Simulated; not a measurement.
The starting structures come from a database of crystals and need not be the phases stable at ambient conditions.

By PBEsol, the system below comes out a metal.

## Open channels of TiGa (P4/mmm, not sure to be the ambient phase, 2 atoms a cell, 15.5 Å³ an atom, -3 GPa at this level) against energy

The numbers are results of PBEsol (plane waves, PAW), not measurements.

Direction: normal of (001); mesh across the current 34×34; rigid bands, no spin-orbit coupling.

```csv
E − E_F (eV),"G/A, both spins (10¹⁵ S/m²)"
-1.5,0.77
-1.3,[?]
-1.1,[?]
-0.9,0.43
-0.7,[?]
-0.5,0.63
-0.3,[?]
-0.1,0.62
0.1,0.66
0.3,0.62
0.5,0.69
0.7,0.69
0.9,0.92
1.1,1.1
1.3,1.3
1.5,1.5
```

Question: Complete the blanks.

Answer: 
- -1.3, G/A, both spins (10¹⁵ S/m²): 0.57
- -1.1, G/A, both spins (10¹⁵ S/m²): 0.44
- -0.7, G/A, both spins (10¹⁵ S/m²): 0.59
- -0.3, G/A, both spins (10¹⁵ S/m²): 0.65
